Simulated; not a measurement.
## (BeTe)14/(ZnSe)2 zinc blende (001) superlattice on GaAs

A (001) superlattice of 14 double layers of BeTe and 2 of ZnSe (both in the zinc blende type), in-plane lattice that of GaAs; the cell holds Be14Te14Zn2Se2; its two interfaces are unlike, and offsets are their mean.

Computed with PBE (plane waves to 420 eV, PAW). Spin–orbit coupling is left out; with elements this heavy it can move edges by tenths of an eV. Its k-point mesh 6×6×1, Fermi–Dirac width 0.01 eV.

The period comes out as 44.90 Å. The in-plane lattice vector is 4.064 Å and the strain of bulk BeTe held on this lattice, in plane and along the normal is +1.48 %, then -1.14 %. The PBE gap of the superlattice over the mesh and listed points off it comes out as 1.89 eV.

```yaml
crystal:
  lattice:
    - [4.06417, 0.00000, 0.00000]
    - [0.00000, 4.06417, 0.00000]
    - [0.00000, 0.00000, 44.89506]
  atoms:
    - { symbol: Be, position: [0.00000, 0.00000, 0.99925] }
    - { symbol: Te, position: [0.50000, 0.00000, 0.03042] }
    - { symbol: Be, position: [0.50000, 0.50000, 0.06149] }
    - { symbol: Te, position: [0.00000, 0.50000, 0.09265] }
    - { symbol: Be, position: [0.00000, 0.00000, 0.12381] }
    - { symbol: Te, position: [0.50000, 0.00000, 0.15498] }
    - { symbol: Be, position: [0.50000, 0.50000, 0.18614] }
    - { symbol: Te, position: [0.00000, 0.50000, 0.21730] }
    - { symbol: Be, position: [0.00000, 0.00000, 0.24847] }
    - { symbol: Te, position: [0.50000, 0.00000, 0.27964] }
    - { symbol: Be, position: [0.50000, 0.50000, 0.31081] }
    - { symbol: Te, position: [0.00000, 0.50000, 0.34199] }
    - { symbol: Be, position: [0.00000, 0.00000, 0.37316] }
    - { symbol: Te, position: [0.50000, 0.00000, 0.40434] }
    - { symbol: Be, position: [0.50000, 0.50000, 0.43550] }
    - { symbol: Te, position: [0.00000, 0.50000, 0.46668] }
    - { symbol: Be, position: [0.00000, 0.00000, 0.49785] }
    - { symbol: Te, position: [0.50000, 0.00000, 0.52902] }
    - { symbol: Be, position: [0.50000, 0.50000, 0.56018] }
    - { symbol: Te, position: [0.00000, 0.50000, 0.59136] }
    - { symbol: Be, position: [0.00000, 0.00000, 0.62252] }
    - { symbol: Te, position: [0.50000, 0.00000, 0.65370] }
    - { symbol: Be, position: [0.50000, 0.50000, 0.68487] }
    - { symbol: Te, position: [0.00000, 0.50000, 0.71604] }
    - { symbol: Be, position: [0.00000, 0.00000, 0.74721] }
    - { symbol: Te, position: [0.50000, 0.00000, 0.77839] }
    - { symbol: Be, position: [0.50000, 0.50000, 0.80966] }
    - { symbol: Te, position: [0.00000, 0.50000, 0.84037] }
    - { symbol: Zn, position: [0.00000, 0.00000, 0.87750] }
    - { symbol: Se, position: [0.50000, 0.00000, 0.90930] }
    - { symbol: Zn, position: [0.50000, 0.50000, 0.94119] }
    - { symbol: Se, position: [0.00000, 0.50000, 0.97334] }
```
